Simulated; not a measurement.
# Li2Se: response to strain

Start from Li₂Se in the anti-fluorite structure (space group Fm-3m, No. 225; a = 6.006 Å). Axes: x, y, z lie along the cube axes.

Strains are applied to the cell and any free atomic positions relax; under biaxial strain the out-of-plane vector relaxes too.

All numbers come from Kohn–Sham DFT with the PBE functional, run with PAW and 420 eV plane waves, no spin-orbit coupling.

| biaxial strain, plane normal [001], relaxed out of plane (%) | band gap (eV) |
|---|---|
| 0 | 2.98 |
| 0.5 | 2.95 |
| 1 | 2.92 |
| 1.5 | 2.90 |
| 2 | ? |
| 2.5 | 2.85 |
| 3 | 2.83 |

**Question.** Fit E_g = E₀ + Dε (ε in %) to the rows shown and predict the withheld row.

**Answer.** Least squares on the printed values gives E₀ = 2.98 eV, D = -49.6 meV per % of strain (largest residual 0.01 eV); this predicts 2.88 eV, and the run gives 2.87 eV, in agreement.

Stability against distortions was not tested.
